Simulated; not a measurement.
Results of PBE-D4 (plane waves, PAW) for spinel CdAl2O4.

Numerical settings: plane-wave cutoff 520 eV, 8×8×8 k mesh, Fermi–Dirac smearing 0.01 eV, scalar-relativistic PAW data made under PBE.

Computed at the level's own relaxed cell.

**Question.** Predict the band gap, equilibrium lattice constant a, volume per atom and pressure derivative B′ of the bulk modulus.

**Answer.** 
- band gap: 2.81 eV
- equilibrium lattice constant a: 8.405 Å
- volume per atom: 10.60 Å³/atom
- pressure derivative B′ of the bulk modulus: 4.3

Spin–orbit coupling is not included.

Computed values are for the static lattice.

The program is a quantum-chemistry and plane-wave code.
